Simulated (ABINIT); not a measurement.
**ABINIT run on AlP (F-43m, 2 atoms in the cell): self-consistent single point**

Method: PBE, norm-conserving pseudopotentials (PseudoDojo nc-sr-05 PBE standard) (plane waves; ABINIT).

Input:

```
# AlP, PseudoDojo nc-sr-05 PBE standard
pp_dirpath "./"
pseudos "Al.upf, P.upf"
acell 7.1954500588 7.1954500588 7.1954500588
rprim
         0.0000000000    0.7071067812    0.7071067812
         0.7071067812   -0.0000000000    0.7071067812
         0.7071067812    0.7071067812    0.0000000000
natom 2
ntypat 2
znucl 13 15
typat 1 2
xcart
         0.0000000000    0.0000000000    0.0000000000
         7.6319272954    7.6319272954    7.6319272954
ecut 599 eV
occopt 3
tsmear 0.00183747
nband 9
kptopt 1
ngkpt 9 9 9
nshiftk 1
shiftk 0 0 0
nstep 50
toldfe 1.0e-09
prtwf 0
prtden 0
```

Log, with long lists cut:

```
 Symmetries : space group F-4 3 m (#216); Bravais cF (face-center cubic)

 -outvars: echo values of preprocessed input variables --------
            acell      7.1954500588E+00  7.1954500588E+00  7.1954500588E+00 Bohr
             ecut      2.20128459E+01 Hartree
              ixc     -101130
         kptrlatt        9    0    0      0    9    0      0    0    9
          kptrlen      6.47590505E+01
            natom           2
            nband           9
            ngfft          32      32      32
             nkpt          35
            nstep          50
             nsym          24
           ntypat           2
           occopt           3
            rprim      0.0000000000E+00  7.0710678120E-01  7.0710678120E-01
                       7.0710678120E-01 -0.0000000000E+00  7.0710678120E-01
                       7.0710678120E-01  7.0710678120E-01  0.0000000000E+00
          spgroup         216
           toldfe      1.00000000E-09 Hartree
           tsmear      1.83747000E-03 Hartree
            typat      1  2
             xred      0.0000000000E+00  0.0000000000E+00  0.0000000000E+00
                       7.5000000000E-01  7.5000000000E-01  7.5000000000E-01
            znucl       13.00000   15.00000

== DATASET  1 ==================================================================

 Real(R)+Recip(G) space primitive vectors, cartesian coordinates (Bohr,Bohr^-1):
 R(1)=  0.0000000  5.0879515  5.0879515  G(1)= -0.0982714  0.0982714  0.0982714
 R(2)=  5.0879515  0.0000000  5.0879515  G(2)=  0.0982714 -0.0982714  0.0982714
 R(3)=  5.0879515  5.0879515  0.0000000  G(3)=  0.0982714  0.0982714 -0.0982714
 Unit cell volume ucvol=  2.6342615E+02 bohr^3
 Angles (23,13,12)=  6.00000000E+01  6.00000000E+01  6.00000000E+01 degrees

 getcut: wavevector=  0.0000  0.0000  0.0000  ngfft=  32  32  32
         ecut(hartree)=     22.013   => boxcut(ratio)=   2.10566

12 -101130 2 -1 1876                          pspcod,pspxc,lmax,lloc,mmax
     nproj     2     2     2

12 -101130 2 -1 1298                          pspcod,pspxc,lmax,lloc,mmax
     nproj     2     2     2

   9.71240843E+01                                ecore*ucvol(ha*bohr**3)

_setup2: Arith. and geom. avg. npw (full set) are    1299.305    1299.288

--- !BeginCycle
solver: {iscf: 7, nstep: 50, nline: 4, wfoptalg: 0, }
tolerances: {toldfe: 1.00E-09, }
...

     iter   Etot(hartree)      deltaE(h)  residm     vres2
 ETOT  1  -9.2702371569523    -9.270E+00 3.879E-02 4.110E+01
 ETOT  2  -9.2864533681218    -1.622E-02 2.136E-02 1.902E+00
 ETOT  3  -9.2869224862818    -4.691E-04 7.224E-03 1.882E-02
 ETOT  4  -9.2869249546684    -2.468E-06 1.039E-03 1.487E-03
 ETOT  5  -9.2869250928526    -1.382E-07 1.806E-03 4.662E-05
 ETOT  6  -9.2869250961824    -3.330E-09 5.898E-04 2.860E-07
 ETOT  7  -9.2869250962028    -2.036E-11 2.976E-04 7.295E-09
 ETOT  8  -9.2869250962036    -7.763E-13 2.915E-04 3.400E-10

 At SCF step    8, etot is converged :
  for the second time, diff in etot=  7.763E-13 < toldfe=  1.000E-09

 Cartesian components of stress tensor (hartree/bohr^3)
  sigma(1 1)= -2.15475606E-04  sigma(3 2)=  0.00000000E+00
  sigma(2 2)= -2.15475606E-04  sigma(3 1)=  0.00000000E+00
  sigma(3 3)= -2.15475606E-04  sigma(2 1)=  0.00000000E+00

 ----iterations are completed or convergence reached----

 reduced coordinates (array xred) for    2 atoms
       0.000000000000      0.000000000000      0.000000000000
       0.750000000000      0.750000000000      0.750000000000
 cartesian forces (eV/Angstrom) at end:
    1     -0.00000000000000    -0.00000000000000    -0.00000000000000
    2     -0.00000000000000    -0.00000000000000    -0.00000000000000
 frms,max,avg= 0.0000000E+00 0.0000000E+00   0.000E+00  0.000E+00  0.000E+00 e/A
 length scales=  7.195450058800  7.195450058800  7.195450058800 bohr
              =  3.807668176665  3.807668176665  3.807668176665 angstroms
 Fermi (or HOMO) energy (hartree) =   0.18261   Average Vxc (hartree)=  -0.33876
 Eigenvalues (hartree) for nkpt=  35  k points:
 kpt#   1, nband=  9, wtk=  0.00137, kpt=  0.0000  0.0000  0.0000 (reduced coord)
  -0.27819    0.15372    0.15372    0.15372    0.28747    0.32334    0.32334    0.32334
   0.47937
      occupation numbers for kpt#   1
   2.00000    2.00000    2.00000    2.00000    0.00000    0.00000    0.00000    0.00000
   0.00000
 prteigrs : prtvol=0 or 1, do not print more k-points.

--- !EnergyTerms
comment             : Components of total free energy in Hartree
kinetic             :  3.44431736225176E+00
hartree             :  8.94140010917282E-01
xc                  : -3.17233597691671E+00
Ewald energy        : -8.84164228702160E+00
psp_core            :  3.68695676962287E-01
local_psp           : -3.40189588342311E+00
non_local_psp       :  1.42179600117607E+00
internal            : -9.28692509605403E+00
'-kT*entropy'       : -1.49521145675507E-10
total_energy        : -9.28692509620355E+00
total_energy_eV     : -2.52710083671862E+02
band_energy         : -1.07124228732176E-01
...

-Cartesian components of stress tensor (GPa)         [Pressure=  6.3395E+00 GPa]
- sigma(1 1)= -6.33951014E+00  sigma(3 2)=  0.00000000E+00
- sigma(2 2)= -6.33951014E+00  sigma(3 1)=  0.00000000E+00
- sigma(3 3)= -6.33951014E+00  sigma(2 1)=  0.00000000E+00

 Calculation completed.
```

The run converged in 8 iterations.

The starting cell comes from a database of computed structures (which also holds hypothetical and non-ambient phases and stackings), without a prior relaxation at this level. Its lattice was rescaled by a random factor within 2.5 % of one. With a pressure of about 6 GPa the cell is away from its equilibrium volume at this level.
